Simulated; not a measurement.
Consider the energy of the reaction as written. Reaction: 2 cell B → cell A. Negative: the products are lower in energy.

Cell A: a sheet of composition Se2, 2 atoms, hexagonal cell of 4.34 Å (16.3 Å²), symmetry P-3m1, 0.6 Å thick under 17 Å of vacuum, in-plane vectors relaxed; planes from bottom to top: Se × 2; a model cell; partly filled levels (a metallic host or states in the gap) with PBE; spin state with PBE: run without spin, k-point mesh 12×12×1.
```xyz
2
Lattice="4.3374 0.0000 0.0000 -2.1687 3.7563 0.0000 0.0000 0.0000 17.1500" Properties=species:S:1:pos:R:3 pbc="T T T"
Se     0.0000     2.5042     8.8979
Se     2.1687     1.2521     8.2521
```

Cell B: a sheet of composition Se, 1 atom, square cell of 2.63 Å (6.9 Å²), symmetry P4/mmm, 0.0 Å thick under 16 Å of vacuum, in-plane vectors relaxed; planes from bottom to top: Se; a model cell; partly filled levels (a metallic host or states in the gap) with PBE; spin state with PBE: run without spin, k-point mesh 14×14×1.
```yaml
crystal:
  lattice:
    - [2.63482, 0.00000, 0.00000]
    - [0.00000, 2.63482, 0.00000]
    - [0.00000, 0.00000, 16.00000]
  atoms:
    - { symbol: Se, position: [0.00000, 0.00000, 0.50000] }
```

All numbers come from an electronic-structure code, plane waves with PAW, its PAW set soft_1, cutoff 420 eV, 500 eV for r2SCAN. The structures are at rest with PBE; other levels are single points on them. Neutral cells; Fermi-Dirac smearing of at most 0.05 eV in the solids, energies taken to zero width. The lattices are those relaxed with PBE, so at other levels the solids can be strained, which adds to the spread. A dispersion term (D3(BJ), or D4 for r2SCAN) was computed beside these levels and is taken off wherever the name lacks it. Nuclei at rest; no vibrational terms. The cells' k-point meshes differ in density, so the last digit is unsettled. Cell A has symmetry P-3m1 and got no random move, so less symmetric positions, which may lie lower, weren't tried. Cell B has symmetry P4/mmm and got no random move, so less symmetric positions, which may lie lower, weren't tried.

Question: What value does r2SCAN give?

Answer: 0.26 eV, for 2 cell B → cell A.

Question: What do the other levels give, and how wide is the spread?

Answer: 
```csv
Level,value (eV),less r2SCAN
PBE,0.19,-0.07
```

The two levels differ by 0.07 eV and agree on the sign: cell B is the lower in energy per atom.
